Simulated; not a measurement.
A structure of AlN 3C slid on a glide plane (in a parent form that need not be the stable one) off equilibrium:

```xyz
12
Lattice="3.1135 0.0000 0.0000 -1.5567 2.6963 0.0000 0.3113 0.0000 15.2528" Properties=species:S:1:pos:R:3 pbc="T T T"
Al     0.0000     0.0000     0.0000
N      0.0000     0.0000     1.9066
Al     0.0000     1.7976     2.5421
N      0.0000     1.7976     4.4487
Al     0.0000     3.5951     5.0843
N      0.0000     3.5951     6.9909
Al     0.0000     0.0000     7.6264
N      0.0000     0.0000     9.5330
Al     0.0000     1.7976    10.1685
N      0.0000     1.7976    12.0752
Al     0.0000     3.5951    12.7107
N      0.0000     3.5951    14.6173
```

These are PBE (plane waves to 420 eV, PAW) values and carry that method's errors. No spin–orbit coupling. Its k-point mesh 9×9×2, Fermi–Dirac width 0.01 eV.

Question: What forces act on the atoms (eV/Å, in the order given)?

Answer: 
```json
[
 {"atom": "Al1", "Fx": "-4.587", "Fy": "-2.401", "Fz": "1.505"},
 {"atom": "N2", "Fx": "-0.132", "Fy": "-0.053", "Fz": "0.003"},
 {"atom": "Al3", "Fx": "0.028", "Fy": "-0.003", "Fz": "-0.017"},
 {"atom": "N4", "Fx": "-0.011", "Fy": "-0.001", "Fz": "-0.005"},
 {"atom": "Al5", "Fx": "0.001", "Fy": "0.000", "Fz": "0.005"},
 {"atom": "N6", "Fx": "-0.001", "Fy": "0.000", "Fz": "-0.005"},
 {"atom": "Al7", "Fx": "0.000", "Fy": "0.000", "Fz": "0.005"},
 {"atom": "N8", "Fx": "0.000", "Fy": "0.000", "Fz": "-0.005"},
 {"atom": "Al9", "Fx": "-0.002", "Fy": "0.001", "Fz": "0.005"},
 {"atom": "N10", "Fx": "-0.012", "Fy": "0.005", "Fz": "-0.003"},
 {"atom": "Al11", "Fx": "0.108", "Fy": "0.035", "Fz": "0.018"},
 {"atom": "N12", "Fx": "4.608", "Fy": "2.417", "Fz": "-1.506"}
]
```
